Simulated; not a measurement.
**RuSi: response to strain**

Take RuSi (space group P2_13, No. 198; a = 4.736 Å) as the base. Axes: x, y, z lie along the cube axes.

Strains are applied to the cell and any free atomic positions relax; under stress the whole cell relaxes.

Levels (PAW, earlier PAW set): PBE (420 eV, spin-orbit coupling left out); r2SCAN (500 eV, spin-orbit coupling left out).

The base cell above is that of PBE; each level relaxes its own structures.

Notes on the quantities. energy relative to the base: free energy F.

```csv
case,"energy relative to the base, PBE","energy relative to the base, r2SCAN"
isotropic strain +2.60 %,+46 meV/atom,?
"strain tensor (xx, yy, zz, yz, xz, xy) = (−0.12, +3.14, +1.43, +0.49, −0.04, −1.34) %",+22 meV/atom,?
"uniaxial stress, 3 GPa tension along z",+2.4 meV/atom,+2.0 meV/atom
```

### Question
Some entries are withheld; estimate them.

### Answer

- isotropic strain +2.60 %, energy relative to the base, r2SCAN: +49 meV/atom
- strain tensor (xx, yy, zz, yz, xz, xy) = (−0.12, +3.14, +1.43, +0.49, −0.04, −1.34) %, energy relative to the base, r2SCAN: +24 meV/atom

The two levels differ by at most about 2.4 meV/atom. They put the cases in the same order.

Beyond what the load breaks, stability against distortions was not tested.
